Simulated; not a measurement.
Start from MoTe₂ in the 2H-MoS2 type structure (space group P6_3/mmc, No. 194; a = 3.497 Å, c = 13.696 Å; layered, stacked along the Cartesian z axis).

The change: a free-standing slab of 1 layer (3 atoms, 3 a layer) is cut normal to the stacking axis, with 15 Å of vacuum and the in-plane cell relaxed.

Levels (PAW): PBE-D3(BJ) (420 eV, spin-orbit coupling left out); r2SCAN (500 eV, no spin-orbit coupling); HSE06 (420 eV, no spin-orbit coupling); PBE+SOC (420 eV, spin-orbit coupling included).

One geometry, relaxed with PBE-D3(BJ), under each level:

Notes on the quantities. electron mass: in plane; hole mass: in plane.

```csv
level,band gap,lowest conduction level above the VBM at special points,electron mass,hole mass
PBE-D3(BJ),1.19 eV,K 1.19 eV; M 1.50 eV; Γ 3.20 eV,0.60 mₑ (at K),0.71 mₑ (at K)
r2SCAN,1.27 eV,K 1.27 eV; M 1.58 eV; Γ 3.31 eV,0.59 mₑ (at K),0.67 mₑ (at K)
HSE06,[?],[?],–,–
PBE+SOC,1.05 eV,K 1.05 eV; M 1.38 eV; Γ 2.73 eV,0.54 mₑ (at K),0.64 mₑ (at K)
```

Give the withheld HSE06 results.


- HSE06, band gap: 1.63 eV
- HSE06, lowest conduction level above the VBM at special points: K 1.63 eV; M 1.98 eV; Γ 3.80 eV

Single points use the geometry relaxed with PBE-D3(BJ). The hybrid gap comes from the SCF mesh plus the semilocal run's edge points and a few special points and is an upper bound. Differences between runs with and without spin-orbit coupling are approximate. With Te present, leaving out spin-orbit coupling can change the band edges. Effective masses come from finite differences of ±0.01 Å⁻¹. Stability against distortions was not tested. The D3 term's C6 switches between coordination references near this geometry, which can add small steps to energies. k-point labels follow each cell's own Brillouin zone.
